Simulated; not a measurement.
A geometry from early in the relaxation of S on the 1x1 (111) surface of fcc Ni, ferromagnetic, one in a 2x1 cell, started at the site 'bridge Ni-Ni (span 2.5 Å)'.

```
CELL_PARAMETERS angstrom
      4.97715     0.00000     0.00000
     -1.24429     2.15517     0.00000
      0.00000     0.00000    25.50000
ATOMIC_POSITIONS crystal
  Ni 0.16667 0.66667 0.38155
  Ni 0.66667 0.66667 0.38155
  Ni 0.33333 0.33333 0.46024
  Ni 0.83333 0.33333 0.46024
  Ni 0.00000 0.00000 0.53976
  Ni 0.50000 0.00000 0.53976
  Ni 0.16667 0.66667 0.61845
  Ni 0.66667 0.66667 0.61845
  S  0.16667 0.16667 0.69688
```

Slab: 9 atoms, 6.0 Å thick at the start under the adsorbate (thin: gaps and levels are the slab's own); k 7x14x1, smearing 0.1 eV, dipole-corrected; one frame; symmetry of the start imposed; spin-polarised, no spin-orbit, no U, no dispersion correction.

Q: Which of the free atoms feel forces over three tenths of the largest in PBE, and what are they? Held atoms (counted from 1): 1, 2, 3, 4.

A: 

```
atom  Fx (eV/Å)     Fy     Fz
----  ---------  -----  -----
S9         0.01   0.01  -1.42
Ni7       -0.07  -0.04   1.18
Ni8        0.06   0.04   0.43
```
